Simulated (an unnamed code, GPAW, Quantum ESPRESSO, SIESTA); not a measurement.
## One structure in several programs: Mg₆ZnB (Amm2, 8 atoms in the cell)

Self-consistent single point.

```yaml
crystal:
  lattice:
    - [3.88560, 0.00000, 0.00000]
    - [0.00000, 4.04725, 4.88495]
    - [0.00000, -4.04725, 4.88495]
  atoms:
    - { symbol: Mg, position: [0.50000, 0.95351, 0.31021] }
    - { symbol: Mg, position: [0.50000, 0.31021, 0.95351] }
    - { symbol: Mg, position: [0.50000, 0.87251, 0.87251] }
    - { symbol: Mg, position: [0.00000, 0.61674, 0.15368] }
    - { symbol: Mg, position: [0.00000, 0.15368, 0.61674] }
    - { symbol: Mg, position: [0.00000, 0.64036, 0.64036] }
    - { symbol: Zn, position: [0.50000, 0.42964, 0.42964] }
    - { symbol: B, position: [0.00000, 0.02337, 0.02337] }
```

All programs got the same cell, k-point mesh and kind of occupations (in the unnamed code's words: kpoints.mp_grid.grid = 5 3 3; scf.occupations.method = fermi_dirac; scf.occupations.width = 0.1 eV); potentials, basis and cutoffs are each program's usual ones.

```
code                                                                                                                                      model  pressure (GPa)  largest force (eV/Å)  k-points       cutoff
----------------  -----------------------------------------------------------------------------------------------------------------------------  --------------  --------------------  --------  -----------
GPAW                                                                                      PBEsol, GPAW PAW datasets PBEsol (made by gpaw-setup)               –                 0.225        12       900 eV
unnamed                                                                                                         PBEsol, PAW files made with PBE           -1.06                 0.227        12      default
Quantum ESPRESSO                                                          PBEsol, PseudoDojo standard norm-conserving (PBESOL) pseudopotentials           -1.01                 0.237        12        85 Ry
SIESTA            GGA PBEsol, numerical atomic orbitals DZP, PseudoDojo PBEsol standard norm-conserving potentials (rewritten from UPF to PSML)           -0.14                 0.323        23  grid 400 Ry
```

Size of the force on each atom (eV/Å): Sizes of forces hide their directions.

```
code                Mg1    Mg2    Mg3    Mg4    Mg5    Mg6    Zn7     B8
----------------  -----  -----  -----  -----  -----  -----  -----  -----
GPAW              0.039  0.039  0.008  0.166  0.166  0.225  0.011  0.005
unnamed           0.040  0.040  0.014  0.168  0.168  0.227  0.012  0.010
Quantum ESPRESSO  0.044  0.044  0.014  0.173  0.173  0.237  0.013  0.005
SIESTA            0.323  0.323  0.254  0.293  0.293  0.205  0.006  0.115
```

A dash marks a value that a program does not give, or that is left out as unsure.

The spread over the programs that give each value: pressure within 0.92 GPa; largest force within 0.098 eV/Å.

The starting cell comes from a database of computed structures (which also holds hypothetical and non-ambient phases and stackings), without a prior relaxation at this level.

Task: Why do the programs differ, and what cannot be compared?

Result: Differences of this kind can come from the potentials, where these differ, and from what each basis and cutoff leave unconverged. The valence holds different numbers of electrons (GPAW 75, the unnamed code 75, Quantum ESPRESSO 83, SIESTA 83). The zero of total energies and Fermi levels follows the potentials and each program's conventions, so they are not compared here. SIESTA uses small atom-centred bases, whose incompleteness enters pressures, forces and empty levels differently from a plane-wave cutoff. The unnamed code's pressure is given at a fixed set of plane waves, as the other plane-wave codes print theirs. The pressure of GPAW is left out: its cutoff lies under the one at which its stress was checked. The programs reduce the same mesh by symmetry to different extents, which changes the work and not the result. In the force vectors, SIESTA (by 0.351) lies more than 0.08 eV/Å from the median of the plane-wave programs.

Left out of this page: ABINIT (with a known weakness of the program); CP2K (unsound by tests on forces, stress, charge or solver warnings); Elk and FLEUR (not drawn, or without a comparable value).

Keys are those of the unnamed code.
